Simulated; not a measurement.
**Worked sum: energy of the reaction between neutral defects in SiO2 (quartz, P3₁21)**

We look at the energy of the reaction between neutral defects in SiO2 (quartz, P3₁21). Reaction: cell B + 4 Ge (diamond) → cell A + 4 Si (diamond). The sign is products less reactants.

A: a supercell of 72 sites of SiO2 (quartz, P3₁21) with two times Ge on a Si site (4 O at 1.75–1.76 Å); Ge on a Si site (4 O at 1.75–1.77 Å); Ge on a Si site (4 O at 1.75 Å) and more; the closest two of these centres are 3.2 Å apart, the farthest 7.4 Å; spin state with PBE: run without spin.

B: a supercell of 72 sites of SiO2 (quartz, P3₁21) with three times Ge on a Si site (4 O at 1.75 Å); Ge on a Si site (4 O at 1.75–1.76 Å); the closest two of these centres are 3.2 Å apart, the farthest 7.4 Å; spin state with PBE: run without spin.

Setting: static, neutral cells (PAW) whose structures rest at the PBE level. The program runs with its PAW set soft_1. Larger cells are relaxed from a start prepared with the learned potential CHGNet, on a coarser mesh till forces fall under 0.03 eV/Å, which some starts already meet. A dispersion term (D3(BJ), or D4 for r2SCAN) was computed beside these levels and is taken off wherever the name lacks it. Space groups of crystals are read within 0.01 Å.

Total energies of the cells in eV, at zero smearing width. They compare only within one column; the weights balance every element.

| cell | atoms | weight | PBE |
|---|---|---|---|
| A: SiO2:8 Ge_Si | 72 | +1 | -71822.08152 |
| B: SiO2:4 Ge_Si | 72 | −1 | -57199.98980 |
| Si (diamond) | 2 | +2 | -1271.62301 |
| Ge (diamond) | 2 | −2 | -8589.97761 |

PBE: (-71822.08152) − (-57199.98980) + 2 × (-1271.62301) − 2 × (-8589.97761) = 14.617 eV.

What follows from the PBE value: Per mole of the reaction as written, 14.617 eV × 96.485 = 1410.3 kJ.
